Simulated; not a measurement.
Polymorphs of TiO2, PBEsol, rigid bands; geometry: cell and atoms relaxed with PBEsol.
- P4_2/mnm, primitive cell of 6: a = b = 4.5912 Å, c = 2.9390 Å, α = β = γ = 90.00°
- I4_1/amd, primitive cell of 6: a = b = c = 5.470 Å, α = β = 139.69°, γ = 58.33°
- P2_1/c, primitive cell of 12: a = 4.780 Å, b = 4.861 Å, c = 5.002 Å, α = γ = 90.00°, β = 100.05°
- Pbcn, primitive cell of 12: a = 4.5378 Å, b = 5.4949 Å, c = 4.8789 Å, α = β = γ = 90.00°

```json
[
 {"Space group": "P4_2/mnm", "volume per atom (Å³)": "10.3", "band gap": "1.87 eV", "electron conductivity mass": "1.00 mₑ", "hole conductivity mass": "2.2 mₑ", "Seebeck coefficient, n-type 1e19 cm⁻³": "-516 μV/K"},
 {"Space group": "I4_1/amd", "volume per atom (Å³)": "11.3", "band gap": "2.11 eV", "electron conductivity mass": "0.60 mₑ", "hole conductivity mass": "1.66 mₑ", "Seebeck coefficient, n-type 1e19 cm⁻³": "-279 μV/K"},
 {"Space group": "P2_1/c", "volume per atom (Å³)": "9.5", "band gap": "2.25 eV", "electron conductivity mass": "…", "hole conductivity mass": "1.82 mₑ", "Seebeck coefficient, n-type 1e19 cm⁻³": "…"},
 {"Space group": "Pbcn", "volume per atom (Å³)": "10.1", "band gap": "2.66 eV", "electron conductivity mass": "…", "hole conductivity mass": "1.66 mₑ", "Seebeck coefficient, n-type 1e19 cm⁻³": "…"}
]
```

### Question
Some entries are withheld; supply them.

### Answer

- P2_1/c, electron conductivity mass: 2.7 mₑ
- P2_1/c, Seebeck coefficient, n-type 1e19 cm⁻³: -478 μV/K
- Pbcn, electron conductivity mass: 2.8 mₑ
- Pbcn, Seebeck coefficient, n-type 1e19 cm⁻³: -552 μV/K

Masses are for dilute carriers at 300 K, harmonic means over directions unless an axis is named. Seebeck coefficients are for the stated density at 300 K, with one relaxation time for all states and whether or not that doping can be reached. Spin-orbit coupling is left out.

TiO2 (I4_1/amd) is not the form stable at room temperature and pressure; it is a metastable, high-pressure, high- or low-temperature or hypothetical form. TiO2 (P2_1/c) is not the form stable at room temperature and pressure; it is a metastable, high-pressure, high- or low-temperature or hypothetical form. TiO2 (Pbcn) is not the form stable at room temperature and pressure; it is a metastable, high-pressure, high- or low-temperature or hypothetical form.
